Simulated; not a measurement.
For 1T (CdI2-type) MgBr2, PBE-D4 (plane waves, PAW) gives:

```
Property                          Value
------------------------------  -------
equilibrium lattice constant a  3.829 Å
c axis length                   6.324 Å
```

Question: What does HSE06 (PAW) give for the same quantities?

Answer: 
- lattice constant a: 3.854 Å (grows by 0.7 %)
- lattice parameter c: 7.134 Å (grows by 13 %)

Changes are worked out from the printed values.

Unless a cell is named, each level is at its own relaxed cell (PBE-D4 26.76, HSE06 30.59 Å³/atom).

Caveats: the cell comes from a level without a dispersion term, which matters for the spacing of layers, chains or molecules (HSE06). The program's density-functional and Hartree–Fock values are scalar-relativistic unless marked +SOC, with PAW data made under PBE.
